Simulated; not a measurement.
# Sensitivity of a calculation on a (101) slab of YZn (cut from a parent of space group no. 225; 16 atoms in the cell) to its settings

```
CELL_PARAMETERS angstrom
      5.84301     0.00000     0.00000
      0.00000     8.26326     0.00000
      0.00000     0.00000    16.28540
ATOMIC_POSITIONS crystal
  Y  0.00000 0.62500 0.43567
  Y  0.50000 0.37500 0.30702
  Y  0.00000 0.12500 0.43567
  Y  0.50000 0.87500 0.30702
  Y  0.00000 0.12500 0.69298
  Y  0.50000 0.87500 0.56433
  Y  0.00000 0.62500 0.69298
  Y  0.50000 0.37500 0.56433
  Zn 0.00000 0.87500 0.30702
  Zn 0.50000 0.12500 0.43567
  Zn 0.00000 0.37500 0.30702
  Zn 0.50000 0.62500 0.43567
  Zn 0.00000 0.37500 0.56433
  Zn 0.50000 0.62500 0.69298
  Zn 0.00000 0.87500 0.56433
  Zn 0.50000 0.12500 0.69298
```

Base run A: the program with PBEsol, default PAW files made with PBE, self-consistent single point.

Its settings: basis.ecutwfc = 420 eV; kpoints.mp_grid.grid = 4 3 1; hamiltonian.xc = pbesol; hamiltonian.pseudopotentials = {kind: paw} (the program's default PAW files); scf.occupations.method = cold; scf.occupations.width = 0.136 eV.

The starting cell comes from a database of computed structures (which also holds hypothetical and non-ambient phases and stackings), without a prior relaxation at this level. Here it is YZn in the rock-salt structure, a hypothetical phase: the known compound has the CsCl structure. The slab is cut from that rock-salt crystal, and its faces are unrelaxed. Its lattice was rescaled in the plane by a random factor within 2.5 % of one.

ΔF is the free energy per atom less that of run A. 

Runs:
- B: scf.occupations.width: 0.136 eV → 0.5 eV
- C: scf.occupations.width: 0.136 eV → 0.3 eV
- D: kpoints.mp_grid.grid: 4 3 1 → 3 3 1
- E: scf.convergence.dr2_threshold: default (1e-07 eV) → 1e-10 eV
- F: vacuum of 15 angstrom (first run: 10 Å)
- G: scf.self_checks: default → high
- H: scf.mixing.preconditioner: default (the program chose LDOS) → kerker; scf.mixing.q_tf: default → 1.5

| run | ΔF (meV/atom) | largest force (eV/Å) | k-points |
|---|---|---|---|
| A | 0.00 | 0.649 | 6 |
| B | -7.5 | 0.643 | 6 |
| C | -1.94 | 0.626 | 6 |
| D | 5.9 | 0.660 | 4 |
| E | 0.00 | 0.649 | 6 |
| F | -0.33 | 0.647 | 6 |
| G | 0.00 | 0.649 | 6 |
| H | 0.00 | 0.649 | 6 |

Run B against A: The free energy falls by 7.5 meV/atom and the largest force hardly changes (0.649 to 0.643 eV/Å).

Run D against A: The free energy rises by 5.9 meV/atom and the largest force goes from 0.649 to 0.660 eV/Å.

Keys are those of the program.
